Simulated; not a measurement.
Sc: response to strain

Consider Sc in the hcp (Mg type) structure (space group P6_3/mmc, No. 194; a = 3.319 Å, c = 5.166 Å). Axes: x lies along a and z along c of the hexagonal cell.

Strains are applied to the cell and any free atomic positions relax; under biaxial strain the out-of-plane vector relaxes too.

Computed with an electronic-structure code, PBE, PAW, cutoff 420 eV, without spin-orbit coupling.

Notes on the quantities. energy relative to the base: free energy F; pressure: mean of the normal stresses, compression positive.

```json
[
 {"variant": "base", "energy relative to the base": "0 meV/atom", "pressure": "0.0 GPa", "shortest interatomic distance": "3.216 Å", "space group": "P6_3/mmc (No. 194)"},
 {"variant": "biaxial strain −2.30 %, plane normal [001], relaxed out of plane", "energy relative to the base": "–", "pressure": "2.0 GPa", "shortest interatomic distance": "3.219 Å", "space group": "P6_3/mmc (No. 194)"},
 {"variant": "biaxial strain +0.68 %, plane normal [001], relaxed out of plane", "energy relative to the base": "–", "pressure": "-0.5 GPa", "shortest interatomic distance": "3.216 Å", "space group": "P6_3/mmc (No. 194)"},
 {"variant": "isotropic strain −0.62 %", "energy relative to the base": "+1.5 meV/atom", "pressure": "1.0 GPa", "shortest interatomic distance": "3.197 Å", "space group": "P6_3/mmc (No. 194)"},
 {"variant": "isotropic strain +1.10 %", "energy relative to the base": "+4.5 meV/atom", "pressure": "-1.7 GPa", "shortest interatomic distance": "3.252 Å", "space group": "P6_3/mmc (No. 194)"},
 {"variant": "uniaxial strain ε_zz = −0.63 %", "energy relative to the base": "+0.3 meV/atom", "pressure": "0.3 GPa", "shortest interatomic distance": "3.203 Å", "space group": "P6_3/mmc (No. 194)"},
 {"variant": "uniaxial strain ε_zz = +2.20 %", "energy relative to the base": "+3.6 meV/atom", "pressure": "-1.1 GPa", "shortest interatomic distance": "3.262 Å", "space group": "P6_3/mmc (No. 194)"},
 {"variant": "uniaxial strain ε_zz = +4.76 %", "energy relative to the base": "+16 meV/atom", "pressure": "-2.2 GPa", "shortest interatomic distance": "3.316 Å", "space group": "P6_3/mmc (No. 194)"},
 {"variant": "tensor shear ε_xz = −0.65 %", "energy relative to the base": "+0.4 meV/atom", "pressure": "0.0 GPa", "shortest interatomic distance": "3.199 Å", "space group": "C2/c (No. 15)"},
 {"variant": "tensor shear ε_yz = +3.97 %", "energy relative to the base": "…", "pressure": "0.1 GPa", "shortest interatomic distance": "…", "space group": "C2/m (No. 12)"}
]
```

Q: Some entries are withheld; estimate them.

A: 
- tensor shear ε_yz = +3.97 %, energy relative to the base: +14 meV/atom
- tensor shear ε_yz = +3.97 %, shortest interatomic distance: 3.107 Å

Without a gap, meshes like the base's 16×16×9 leave anisotropic stresses uncertain by several tenths of a GPa, and small strain energies with them. No phonon test of stability was made. The final runs are not spin-polarised.
